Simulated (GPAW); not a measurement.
# Short convergence ladders for Os (P-3m1, 2 atoms in the cell)

```
CELL_PARAMETERS angstrom
      1.35817    -2.35243     0.00000
      1.35817     2.35243     0.00000
      0.00000     0.00000     4.29840
ATOMIC_POSITIONS crystal
  Os 0.33333 0.66667 0.26163
  Os 0.66667 0.33333 0.75000
```

Base method: PBE, GPAW PAW datasets PBE (gpaw-data 1.0.1) (plane waves; GPAW 25.7.0).

Base settings: mode = pw; ecut = 600 eV; xc = PBE; kpts = 6 6 4; mesh shift (steps) = 0 0 0; occupations.name = fermi-dirac; occupations.width = 0.1 eV; nbands = -6; convergence.density = 1e-05 e/electron; convergence.energy = 1e-05 eV/electron.

The count of work is k-points × plane waves × bands × iterations; it is no time. Core times come from one kind of shared machine, to one figure; runs under 30 s give none.

**The k-point mesh**

The second cell is the first with its lattice scaled by 0.98.

Only quantities that move along the ladder and can be compared are tabulated.

| kpts | free energy less the last step's (meV/atom) | energy of the compressed cell less the first (meV/atom) | pressure (GPa) | largest difference of a force vector from the last step's (eV/Å) | count of work / last |
|---|---|---|---|---|---|
| 2 2 2 | 1214.68 | 225.82 | 27.87 | 0.602 | 0.030 |
| 4 4 2 | -133.76 | 132.80 | 11.44 | 0.057 | 0.041 |
| 5 5 3 | 55.54 | 160.34 | 16.25 | 0.045 | 0.063 |
| 6 6 4 | 38.03 | 159.51 | 16.04 | 0.100 | 0.11 |
| 7 7 4 | 31.54 | 159.31 | 16.02 | 0.158 | 0.13 |
| 9 9 5 | -9.88 | 152.31 | 14.80 | 0.046 | 0.28 |
| 16 16 9 | 0.00 | 153.52 | 15.03 | 0.000 | 1.0 |

Coarsest kpts that holds the pressure within 0.5 GPa of the last step, with all finer ones: 9 9 5, at 0.28 of the last step's count of work; the step before is off by 0.99 GPa.

Coarsest kpts that holds the forces within 0.02 eV/Å: not settled: the last two steps still differ by 0.046 eV/Å, over half the tolerance, so the ladder does not show it.

Coarsest kpts that holds the free energy within 5 meV/atom: not settled: the last two steps still differ by 9.9 meV/atom, over half the tolerance, so the ladder does not show it.

Two neighbours can agree and both be off: 6 6 4 and 7 7 4 differ by 0.20 meV/atom in the energy of the compressed cell less the first, yet lie about 5.8 meV/atom from the last step.

**The k-point mesh at a smearing width of 0.3 eV**

In this ladder: occupations.width = 0.3 eV.

Only quantities that move along the ladder and can be compared are tabulated.

```csv
kpts,free energy less the last step's (meV/atom),pressure (GPa),largest difference of a force vector from the last step's (eV/Å),count of work / last,core time / last (rough)
5 5 3,27.23,17.42,0.028,0.030,–
7 7 4,11.28,17.21,0.055,0.062,–
10 10 6,2.84,16.80,0.019,0.15,0.2
15 15 9,-0.13,16.63,0.002,0.44,0.7
18 18 10,0.00,16.64,0.000,1.0,1
```

Coarsest kpts that holds the forces within 0.005 eV/Å of the last step, with all finer ones: 15 15 9, at 0.44 of the last step's count of work; the step before is off by 0.019 eV/Å.

Coarsest kpts that holds the pressure within 0.1 GPa of the last step, with all finer ones: 15 15 9, at 0.44 of the last step's count of work; the step before is off by 0.16 GPa.

Coarsest kpts that holds the free energy within 1 meV/atom of the last step, with all finer ones: 15 15 9, at 0.44 of the last step's count of work; the step before is off by 2.8 meV/atom.

**The mesh under tetrahedron occupations**

In this ladder: occupations.name = improved-tetrahedron-method; occupations.width = default.

Only quantities that move along the ladder and can be compared are tabulated.

```csv
kpts,free energy less the last step's (meV/atom),pressure (GPa),largest difference of a force vector from the last step's (eV/Å),count of work / last,core time / last (rough)
6 6 3,75.17,16.16,0.024,0.019,–
7 7 4,23.63,15.48,0.079,0.024,–
9 9 5,-4.76,14.78,0.010,0.052,–
14 14 8,1.11,14.98,0.007,0.19,0.2
17 17 9,0.30,14.96,0.001,0.34,0.4
26 26 14,0.00,14.97,0.000,1.0,1
```

Coarsest kpts that holds the forces within 0.005 eV/Å of the last step, with all finer ones: 17 17 9, at 0.34 of the last step's count of work and about 0.4 of the last step's time; the step before is off by 0.007 eV/Å.

Coarsest kpts that holds the pressure within 0.1 GPa of the last step, with all finer ones: 14 14 8, at 0.19 of the last step's count of work and about 0.2 of the last step's time; the step before is off by 0.19 GPa.

Coarsest kpts that holds the free energy within 2 meV/atom of the last step, with all finer ones: 14 14 8, at 0.19 of the last step's count of work and about 0.2 of the last step's time; the step before is off by 4.8 meV/atom.

On the base run: the starting cell has typed, rounded lattice constants, without a prior relaxation at this level. Its lattice was rescaled by up to half a per cent. One atom was moved a little off its site on purpose. Spin polarisation is off. In the base run, with a pressure of about 16 GPa the cell is away from its equilibrium volume at this level. Without a gap this mesh is coarse (it stands for a supercell whose shortest vector is 16 Å).
